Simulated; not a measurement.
The parent structure is SrO in the rock salt structure (space group Fm-3m, No. 225; a = 5.122 Å). Axes: x, y, z lie along the cube axes.

The values are results of DFT with PBEsol, PAW potentials and a 420 eV plane-wave cutoff, scalar-relativistic without spin-orbit coupling, not measurements.

Strains are applied to the cell and any free atomic positions relax; under biaxial strain the out-of-plane vector relaxes too.

One change was made to it. Results:

| quantity | base | after |
|---|---|---|
| band gap | 3.20 eV | 3.15 eV |
| valence-band top at Γ (three highest levels, from the VBM) | 0.00, 0.00, 0.00 eV | 0.00, 0.00, -0.06 eV |
| volume per atom | 16.80 Å³ | 16.56 Å³ |

Which of these changes matches the shifts?
A. biaxial strain −2.00 %, plane normal [001], relaxed out of plane
B. biaxial strain −2.50 %, plane normal [001], relaxed out of plane
C. biaxial strain −1.00 %, plane normal [001], relaxed out of plane

C, biaxial strain −1.00 %, plane normal [001], relaxed out of plane. For comparison, the band gap in the other runs: biaxial strain −2.50 %, plane normal [001], relaxed out of plane gives 3.08 eV; biaxial strain −2.00 %, plane normal [001], relaxed out of plane gives 3.10 eV.

No phonon test of stability was made.
